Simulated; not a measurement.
Take PbTiO3 (space group P4mm, No. 99; a = 3.860 Å, c = 4.260 Å) as the base. Axes: x, y, z lie along a, b, c of the conventional cell.

Modification: uniaxial strain ε_xx = −3.93 %, all other strain components held at zero; the atoms relax in the strained cell.

Levels (PAW): PBEsol (420 eV, without spin-orbit coupling); r2SCAN (500 eV, no spin-orbit coupling); HSE06 (420 eV, scalar-relativistic without spin-orbit coupling).

At the geometry relaxed with PBEsol, these levels gave the following band gaps, in shuffled order: (a) 1.58 eV, (b) 1.93 eV, (c) 2.78 eV.

Task: Match each gap to its level.

Result: (a) PBEsol; (b) r2SCAN; (c) HSE06.

Single points use the geometry relaxed with PBEsol. HSE06 was sampled on its mesh, a few special points and the semilocal edge points, so its gap is an upper bound. Spin-orbit coupling, missing from the scalar runs, can matter with Pb. Stability against distortions was not tested. All final runs are without spin polarisation.
